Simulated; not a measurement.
A structure of rock-salt TiC (0 0 1) on cuprite (0 0 1) (film strained to the substrate, started from cuts of the bulks and a machine-learned relaxation; slabs O7Cu16 and C12Ti12, which can lie off the formulas) off equilibrium:

```xyz
47
Lattice="4.2986 0.0000 0.0376 0.0000 4.2986 -0.0018 1.3517 -2.1631 30.0480" Properties=species:S:1:pos:R:3 pbc="T T T"
O      4.3638    -0.0486     4.2651
O      2.6470     1.6841     2.2533
Cu     1.3409     0.8011     3.1897
Cu     3.5346     2.9827     3.1977
Cu     3.6753     0.6405     0.9144
Cu     1.6690     2.6402     0.8710
O      4.3791    -0.0186     8.5306
O      2.2302     2.1473     6.3756
Cu     1.1498     1.0511     7.4165
Cu     3.3128     3.2309     7.4287
Cu     3.3176     1.0299     5.3611
Cu     1.0983     3.2415     5.3957
O      4.4194    -0.0618    12.7936
O      2.2301     2.1476    10.6397
Cu     1.1697     1.0407    11.6900
Cu     3.3546     3.2032    11.6717
Cu     3.3045     1.0621     9.5868
Cu     1.1504     3.2178     9.5727
O      1.9479     1.7816    14.8051
Cu     1.0562     0.6589    16.1744
Cu     3.0255    -1.7032    16.2135
Cu     3.1825     0.8781    13.7984
Cu     1.0266     3.0088    13.8046
C      3.0816     0.5111    20.2726
C      5.2341     2.6571    20.2926
C      0.9435     0.4970    18.0441
C      3.1236     2.6759    18.0808
C      3.0310     0.5131    24.6631
C      5.1822     2.6602    24.6847
C      5.2073     0.5082    22.4865
C      3.0598     2.6594    22.4695
C      2.9651     0.5405    29.0473
C      5.1487    -1.6423    29.0889
C      5.1562     0.5123    26.8794
C      3.0117    -1.6315    26.8622
Ti     5.2313     0.5080    20.3262
Ti     3.0834     2.6591    20.3106
Ti     3.1063     0.5074    18.1884
Ti     0.9486     2.6665    18.1718
Ti     5.1799     0.5113    24.6674
Ti     3.0329     2.6619    24.6487
Ti     3.0584     0.5099    22.4817
Ti     5.2086     2.6581    22.5020
Ti     5.1367     0.5242    28.9623
Ti     2.9837    -1.6295    28.9452
Ti     3.0086     0.5157    26.8226
Ti     5.1601    -1.6360    26.8461
```

Calculation: PBE (plane waves to 420 eV, PAW). Spin–orbit coupling is left out; the runs are not spin-polarised. Its k-point mesh 6×6×1, Fermi–Dirac width 0.05 eV.

What forces act on the atoms (eV/Å, in the order given), and what is the pressure?


| atom | Fx | Fy | Fz |
|---|---|---|---|
| O1 | 0.115 | -0.099 | 0.053 |
| O2 | 0.014 | -0.005 | -0.159 |
| Cu3 | -0.048 | 0.024 | -0.069 |
| Cu4 | -0.035 | 0.045 | -0.062 |
| Cu5 | -0.109 | 0.104 | 0.659 |
| Cu6 | 0.144 | -0.147 | 0.567 |
| O7 | 0.000 | 0.014 | -0.005 |
| O8 | 0.003 | -0.015 | 0.097 |
| Cu9 | 0.023 | 0.034 | 0.014 |
| Cu10 | -0.032 | -0.041 | 0.021 |
| Cu11 | -0.048 | 0.043 | -0.056 |
| Cu12 | 0.064 | -0.054 | -0.127 |
| O13 | -0.082 | -0.090 | -0.031 |
| O14 | 0.013 | 0.002 | -0.066 |
| Cu15 | 0.016 | 0.000 | -0.004 |
| Cu16 | -0.028 | -0.001 | 0.054 |
| Cu17 | -0.003 | 0.006 | 0.012 |
| Cu18 | 0.018 | -0.014 | 0.014 |
| O19 | 0.046 | -0.077 | 0.210 |
| Cu20 | 0.083 | 0.165 | -0.648 |
| Cu21 | -0.191 | -0.105 | -0.576 |
| Cu22 | 0.069 | -0.025 | 0.080 |
| Cu23 | -0.028 | 0.087 | 0.092 |
| C24 | 0.042 | -0.044 | -0.266 |
| C25 | -0.056 | 0.053 | -0.276 |
| C26 | 0.076 | 0.062 | 0.504 |
| C27 | -0.105 | -0.080 | 0.483 |
| C28 | 0.031 | -0.026 | 0.102 |
| C29 | -0.017 | 0.027 | 0.092 |
| C30 | 0.019 | 0.033 | -0.113 |
| C31 | -0.032 | -0.015 | -0.114 |
| C32 | 0.140 | -0.128 | -0.490 |
| C33 | -0.118 | 0.114 | -0.523 |
| C34 | 0.044 | 0.072 | 0.252 |
| C35 | -0.067 | -0.051 | 0.248 |
| Ti36 | -0.025 | 0.000 | 0.364 |
| Ti37 | 0.030 | 0.033 | 0.280 |
| Ti38 | 0.023 | 0.019 | 0.286 |
| Ti39 | 0.041 | -0.002 | 0.247 |
| Ti40 | 0.003 | -0.026 | 0.029 |
| Ti41 | 0.033 | 0.025 | 0.016 |
| Ti42 | -0.040 | 0.030 | 0.024 |
| Ti43 | 0.022 | -0.021 | -0.016 |
| Ti44 | 0.014 | 0.029 | -0.269 |
| Ti45 | -0.031 | -0.007 | -0.275 |
| Ti46 | -0.047 | 0.055 | -0.291 |
| Ti47 | 0.015 | 0.000 | -0.364 |

Pressure: 1.35 GPa.
